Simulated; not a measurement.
# The (111) surface of orthorhombic GeSe in its 1x1 cell (cut with top plane Ge, bottom plane Ge), relaxed from an ideal cut (the real face may reconstruct), outermost plane spacing 1.46 Å in the ideal cut (one of several cuts of this face), with 2 Ge a cell over the bulk's ratio (in the relaxation 4 Ge–Ge, 4 Ge–Se bonds formed; 2 Ge–Se bonds broke)

Computed with PBE with D3(BJ) dispersion (plane waves to 420 eV, PAW).

Slab: 34 atoms, Ge18Se16, 12.7 Å thick at the start; k 5x3x1, smearing 0.025 eV, dipole-corrected; all atoms relaxed; held to the start's symmetry, so lower structures may exist; no spin (no spin-polarised run to compare, though such a face may carry moments), no spin-orbit, no U. The slab shows no gap over 0.04 eV on its mesh.

| Quantity | Result |
|---|---|
| work function of the top face | 3.99 eV |
| ionisation potential (bulk valence edge below the top vacuum level) | 4.74 eV |
| energy released by relaxation | 3.08 eV |
| cost | very roughly 80 core-minutes |
